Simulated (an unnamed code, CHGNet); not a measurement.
For HgO (P3₁21, No. 152; start mp-7826; the hexagonal, cinnabar-type form, not orthorhombic montroydite), the machine-learned potential CHGNet 0.3.0 (trained on PBE and PBE+U data) gives:

lattice parameter a: 3.725 Å
lattice parameter c: 9.025 Å

**Question.** What does PBE-D4 (PAW; the unnamed code) give for the same quantities?

**Answer.** 
- lattice constant a: 3.661 Å (drops by 1.7 %)
- lattice parameter c: 8.841 Å (falls by 2.0 %)

Changes are worked out from the printed values.

Unless a cell is named, each level is at its own relaxed cell (CHGNet 0.3.0 18.07, PBE-D4 17.10 Å³/atom).

Levels without +SOC leave out spin–orbit coupling, which shifts energies and cells of such heavy elements.

Caveats: the relaxation could not lower the start's symmetry, so the cell can be a saddle point above a distorted one (CHGNet 0.3.0, PBE-D4). The unnamed code's density-functional and Hartree–Fock values are scalar-relativistic unless marked +SOC, with PAW data made under PBE.

A start named mp-… is a Materials Project structure.
